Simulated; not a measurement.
A 64-atom cell of Zn on the B site in zinc-blende BP, charge −1, off equilibrium (a step of a relaxation). Method: PBE, PAW (plane waves to 420 eV). 2×2×2 shifted k-points, no spin polarisation. The relaxation began from host sites, with small random moves. Other starts of this defect can end lower.

```
64
Lattice="9.097 0.000 0.000 0.000 0.000 -9.097 0.000 9.097 0.000" Properties=species:S:1:pos:R:3 pbc="T T T"
Zn    -0.026     0.054    -0.009
B      0.027     2.236    -2.312
B      2.282     2.221    -0.028
B      2.219     0.020    -2.265
P      1.094     3.452    -1.128
P      1.091     1.161    -3.441
P      3.412     1.097    -1.092
P      3.417     3.414    -3.417
B      0.007     4.548    -0.006
B     -0.038     6.776    -2.275
B      2.248     6.851    -0.046
B      2.270     4.543    -2.280
P      1.195     7.956    -1.123
P      1.133     5.693    -3.409
P      3.403     5.689    -1.136
P      3.418     7.955    -3.414
B      0.006     0.003    -4.542
B      0.035     2.299    -6.781
B      2.279     2.277    -4.541
B      2.263    -0.040    -6.866
P      1.136     3.404    -5.680
P      1.089     1.161    -7.987
P      3.403     1.138    -5.684
P      3.405     3.405    -7.961
B      0.003     4.557    -4.548
B     -0.003     6.827    -6.882
B      2.266     6.827    -4.550
B      2.277     4.540    -6.822
P      1.197     7.959    -5.693
P      1.177     5.703    -8.001
P      3.414     5.693    -5.681
P      3.405     8.007    -7.924
B      4.542    -0.004    -0.005
B      4.552     2.272    -2.282
B      6.870     2.251    -0.029
B      6.858     0.007    -2.226
P      5.690     3.419    -1.139
P      5.687     1.142    -3.419
P      7.955     1.114    -1.192
P      7.951     3.414    -3.413
B      4.550     4.543    -0.007
B      4.542     6.817    -2.272
B      6.826     6.803    -0.057
B      6.820     4.551    -2.266
P      5.653     7.978    -1.184
P      5.679     5.681    -3.406
P      7.936     5.729    -1.103
P      7.943     7.910    -3.441
B      4.549    -0.004    -4.556
B      4.543     2.268    -6.827
B      6.826     2.282    -4.548
B      6.811    -0.059    -6.824
P      5.678     3.409    -5.682
P      5.726     1.162    -7.923
P      7.985     1.188    -5.668
P      7.905     3.389    -7.968
B      4.555     4.553    -4.544
B      4.540     6.820    -6.819
B      6.824     6.814    -4.546
B      6.816     4.552    -6.827
P      5.692     7.965    -5.683
P      5.686     5.681    -7.967
P      7.965     5.684    -5.692
P      7.944     7.952    -8.017
```

Problem. Which atoms (counted from 1) feel the largest forces, and how much energy is released by the end of this relaxation?

Solution. 
```json
[
 {"atom": "P22", "Fx": "4.49", "Fy": "3.44", "Fz": "4.44", "size (eV/Å)": "7.19"},
 {"atom": "P39", "Fx": "-2.83", "Fy": "4.13", "Fz": "-3.07", "size (eV/Å)": "5.87"},
 {"atom": "P64", "Fx": "-3.16", "Fy": "-3.32", "Fz": "3.61", "size (eV/Å)": "5.84"},
 {"atom": "P13", "Fx": "0.58", "Fy": "-2.22", "Fz": "-3.28", "size (eV/Å)": "4.01"},
 {"atom": "B36", "Fx": "-1.17", "Fy": "-0.39", "Fz": "-1.88", "size (eV/Å)": "2.24"},
 {"atom": "Zn1", "Fx": "0.56", "Fy": "-1.88", "Fz": "-0.86", "size (eV/Å)": "2.14"}
]
```
Relaxation lowers the energy by 3.48 eV.
